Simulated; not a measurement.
A structure of fcc Al (1 1 1) on alpha quartz (0 0 1) (film strained to the substrate, started from cuts of the bulks and a machine-learned relaxation; slabs Si9O16 and Al12, which can lie off the formulas) off equilibrium:

```yaml
crystal:
  lattice:
    - [5.02113, 0.00000, -0.00056]
    - [-2.51056, 4.34842, -0.00447]
    - [2.92607, -1.47801, 26.09552]
  atoms:
    - { symbol: Si, position: [0.90996, 0.52833, 0.03780] }
    - { symbol: Si, position: [0.43831, 0.57720, 0.18356] }
    - { symbol: Si, position: [0.43280, 0.03772, 0.11187] }
    - { symbol: O, position: [0.51366, 0.87822, 0.15417] }
    - { symbol: O, position: [0.73279, 0.21058, 0.07193] }
    - { symbol: O, position: [0.34494, 0.28600, 0.14223] }
    - { symbol: O, position: [0.14212, 0.78620, 0.08069] }
    - { symbol: Si, position: [0.88791, 0.56200, 0.25418] }
    - { symbol: Si, position: [0.35296, 0.65620, 0.39447] }
    - { symbol: Si, position: [0.33690, 0.10910, 0.32436] }
    - { symbol: O, position: [0.15416, 0.49119, 0.22675] }
    - { symbol: O, position: [0.42549, 0.96610, 0.36817] }
    - { symbol: O, position: [0.62117, 0.25214, 0.28079] }
    - { symbol: O, position: [0.74624, 0.65427, 0.21068] }
    - { symbol: O, position: [0.26204, 0.37342, 0.35133] }
    - { symbol: O, position: [0.02988, 0.84360, 0.29749] }
    - { symbol: Si, position: [0.80690, 0.64423, 0.46474] }
    - { symbol: Si, position: [0.24770, 0.72366, 0.61146] }
    - { symbol: Si, position: [0.25788, 0.18108, 0.53595] }
    - { symbol: O, position: [0.07080, 0.56639, 0.43854] }
    - { symbol: O, position: [0.35031, 0.01160, 0.57423] }
    - { symbol: O, position: [0.54085, 0.34127, 0.49278] }
    - { symbol: O, position: [0.66176, 0.73051, 0.42119] }
    - { symbol: O, position: [0.18581, 0.43086, 0.56911] }
    - { symbol: O, position: [0.95119, 0.93214, 0.50698] }
    - { symbol: Al, position: [0.86502, 0.62854, 0.68846] }
    - { symbol: Al, position: [0.57470, 0.97804, 0.68888] }
    - { symbol: Al, position: [0.21717, 0.30523, 0.69436] }
    - { symbol: Al, position: [0.84492, 0.00655, 0.78099] }
    - { symbol: Al, position: [0.51660, 0.33770, 0.78102] }
    - { symbol: Al, position: [0.18166, 0.68374, 0.77626] }
    - { symbol: Al, position: [0.82412, 0.37663, 0.86966] }
    - { symbol: Al, position: [0.47126, 0.69544, 0.86699] }
    - { symbol: Al, position: [0.13898, 0.02637, 0.86696] }
    - { symbol: Al, position: [0.77834, 0.73392, 0.95844] }
    - { symbol: Al, position: [0.45398, 0.06270, 0.95358] }
    - { symbol: Al, position: [0.13694, 0.38716, 0.95716] }
```

These are PBE (plane waves to 420 eV, PAW) values and carry that method's errors. Spin–orbit coupling is left out; the runs are not spin-polarised. Its k-point mesh 7×7×1, Fermi–Dirac width 0.05 eV.

Q: What forces act on the atoms (eV/Å, in the order given), and what is the pressure?

A: 
```json
[
 {"atom": "Si1", "Fx": "0.430", "Fy": "-0.034", "Fz": "0.512"},
 {"atom": "Si2", "Fx": "-0.011", "Fy": "-0.008", "Fz": "-0.110"},
 {"atom": "Si3", "Fx": "0.000", "Fy": "0.119", "Fz": "0.434"},
 {"atom": "O4", "Fx": "-0.019", "Fy": "0.068", "Fz": "-0.169"},
 {"atom": "O5", "Fx": "-0.269", "Fy": "0.438", "Fz": "-0.315"},
 {"atom": "O6", "Fx": "-0.036", "Fy": "-0.041", "Fz": "-0.127"},
 {"atom": "O7", "Fx": "-0.449", "Fy": "-0.371", "Fz": "-0.524"},
 {"atom": "Si8", "Fx": "0.035", "Fy": "-0.025", "Fz": "-0.255"},
 {"atom": "Si9", "Fx": "0.051", "Fy": "0.067", "Fz": "0.242"},
 {"atom": "Si10", "Fx": "-0.062", "Fy": "-0.001", "Fz": "-0.004"},
 {"atom": "O11", "Fx": "-0.040", "Fy": "0.006", "Fz": "0.117"},
 {"atom": "O12", "Fx": "-0.008", "Fy": "0.053", "Fz": "-0.135"},
 {"atom": "O13", "Fx": "-0.022", "Fy": "-0.042", "Fz": "0.118"},
 {"atom": "O14", "Fx": "0.057", "Fy": "0.042", "Fz": "0.128"},
 {"atom": "O15", "Fx": "-0.014", "Fy": "-0.003", "Fz": "-0.052"},
 {"atom": "O16", "Fx": "-0.020", "Fy": "0.037", "Fz": "0.060"},
 {"atom": "Si17", "Fx": "-0.008", "Fy": "-0.040", "Fz": "0.067"},
 {"atom": "Si18", "Fx": "-0.063", "Fy": "-0.015", "Fz": "-0.359"},
 {"atom": "Si19", "Fx": "0.073", "Fy": "-0.104", "Fz": "-0.390"},
 {"atom": "O20", "Fx": "0.063", "Fy": "-0.006", "Fz": "-0.125"},
 {"atom": "O21", "Fx": "0.055", "Fy": "-0.221", "Fz": "0.217"},
 {"atom": "O22", "Fx": "-0.017", "Fy": "-0.075", "Fz": "0.146"},
 {"atom": "O23", "Fx": "-0.025", "Fy": "0.020", "Fz": "-0.113"},
 {"atom": "O24", "Fx": "-0.138", "Fy": "0.416", "Fz": "0.390"},
 {"atom": "O25", "Fx": "-0.018", "Fy": "0.069", "Fz": "0.130"},
 {"atom": "Al26", "Fx": "0.095", "Fy": "0.007", "Fz": "-0.047"},
 {"atom": "Al27", "Fx": "-0.031", "Fy": "-0.080", "Fz": "0.010"},
 {"atom": "Al28", "Fx": "0.067", "Fy": "-0.089", "Fz": "0.039"},
 {"atom": "Al29", "Fx": "-0.012", "Fy": "0.040", "Fz": "-0.082"},
 {"atom": "Al30", "Fx": "0.003", "Fy": "0.110", "Fz": "0.053"},
 {"atom": "Al31", "Fx": "0.039", "Fy": "-0.145", "Fz": "0.061"},
 {"atom": "Al32", "Fx": "-0.116", "Fy": "0.001", "Fz": "-0.046"},
 {"atom": "Al33", "Fx": "0.141", "Fy": "0.018", "Fz": "-0.058"},
 {"atom": "Al34", "Fx": "0.110", "Fy": "0.050", "Fz": "-0.024"},
 {"atom": "Al35", "Fx": "0.135", "Fy": "-0.186", "Fz": "0.458"},
 {"atom": "Al36", "Fx": "0.004", "Fy": "-0.052", "Fz": "-0.009"},
 {"atom": "Al37", "Fx": "0.019", "Fy": "-0.023", "Fz": "-0.242"}
]
```

Pressure: -0.46 GPa.
